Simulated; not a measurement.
Functionals compared on O on the 1x1 (101) surface of tetragonal HfO2 (a metastable polymorph) (cut with top plane O), one in a 2x1 cell, started at the site 'over O at depth 1.5 Å', in the program (plane waves, PAW). The structure was relaxed with PBE; the other rows are single points on it, each with its references at the same level. Cutoff 420 eV (500 eV for r2SCAN). The points keep PBE's geometry, so the relaxation of a polaron and the settling of charge on one site are left out.

Host crystal: tetragonal HfO2, with a band gap (PBE, scalar-relativistic without spin-orbit coupling).

Set-up: 37 atoms, 7.6 Å thick at the start under the adsorbate (thin: gaps and levels are the slab's own); mesh 3x3x1; 0.01 eV smearing; dipole correction on; 16 atoms held, the rest relaxed; symmetry of the start imposed; spin-polarised, ending with about 2.0 μB a cell; orders that need a larger cell were not tried, no spin-orbit, no U, no dispersion correction. At the end its nearest atoms are two O at 2.03 and 2.17 Å and two Hf at 2.45 Å. This is a spin-triplet O atom, not a peroxide: a spin-paired state with a short O–O bond may lie lower, so the energies belong to this state and not to the most stable adsorbed O. In PBE it is, or lies within 0.03 eV of, the lowest of the starts that converged. These notes are the PBE run's. RPBE: The program's check for a lower electronic state was not made. r2SCAN: The program's check for a lower electronic state was not made. Adsorption energies are against ½ O2(g). A negative adsorption energy means that the adsorbate is more stable on the surface than in its reference.

| functional | adsorption energy (eV) | magnetic moment of the cell (μB) |
|---|---|---|
| PBE | 2.12 | 2.00 |
| RPBE | (withheld) | 2.00 |
| r2SCAN | 1.98 | 2.00 |

### Question
Fill in the missing entries.

### Answer

- RPBE, adsorption energy (eV): 2.27

The program is a quantum-chemistry and plane-wave code.
